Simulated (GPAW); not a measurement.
## Several settings converged on ZnSe (R3m, 2 atoms in the cell)

```xyz
2
Lattice="0.0000 2.8208 2.8208 2.8208 0.0000 2.8208 2.8208 2.8208 0.0000" Properties=species:S:1:pos:R:3 pbc="T T T"
Zn     0.0289     0.0289     0.0289
Se     1.4104     1.4104     1.4104
```

Base method: LDA (Perdew-Wang 92), GPAW PAW datasets LDA (gpaw-data 1.0.1) (plane waves; GPAW).

Base settings: mode = pw; ecut = 850 eV; xc = LDA; kpts = 3 3 3; mesh shift (steps) = 0 0 0; occupations.name = fermi-dirac; occupations.width = 0.01 eV; nbands = -8; convergence.bands = -6; symmetry.symmorphic = false.

**The width of Fermi-Dirac smearing**

The mesh stays at the base's, so the ladder's end is converged at best in this setting alone.

Only quantities that move along the ladder and can be compared are tabulated; the gap is left out on so coarse a mesh.

```csv
occupations.width,free energy less the last step's (meV/atom),pressure (GPa),largest difference of a force vector from the last step's (eV/Å)
1 eV,-357.88,1.91,0.030
0.5 eV,-41.35,-0.45,0.008
0.2 eV,-1.98,-1.25,0.002
0.1 eV,-0.07,-1.38,0.001
0.02 eV,0.00,-1.38,0.000
```

Widest occupations.width that holds the forces within 0.005 eV/Å of the last step, with all finer ones: 0.2 eV; the step before is off by 0.008 eV/Å.

Widest occupations.width that holds the free energy within 5 meV/atom of the last step, with all finer ones: 0.2 eV; the step before is off by 41 meV/atom.

Widest occupations.width that holds the pressure within 0.5 GPa of the last step, with all finer ones: 0.2 eV; the step before is off by 0.93 GPa.

**The setting conv density**

Moved along: convergence.energy, convergence.eigenstates.

The mesh stays at the base's, so the ladder's end is converged at best in this setting alone.

Only quantities that move along the ladder and can be compared are tabulated; the gap is left out on so coarse a mesh.

| convergence.density | free energy less the last step's (meV/atom) | pressure (GPa) |
|---|---|---|
| 0.01 e/electron | -11.07 | 1.30 |
| 0.001 e/electron | 0.00 | -1.39 |
| 0.0001 e/electron | 0.00 | -1.38 |
| 1e-06 e/electron | 0.00 | -1.39 |
| 1e-07 e/electron | 0.00 | -1.39 |

Coarsest convergence.density that holds the free energy within 5 meV/atom of the last step, with all finer ones: 0.001 e/electron; the step before is off by 11 meV/atom.

Coarsest convergence.density that holds the pressure within 0.05 GPa of the last step, with all finer ones: 0.001 e/electron; the step before is off by 2.7 GPa.

On the base run: the starting cell has typed, rounded lattice constants, without a prior relaxation at this level. Its lattice was rescaled by up to half a per cent. One atom was moved a little off its site on purpose.
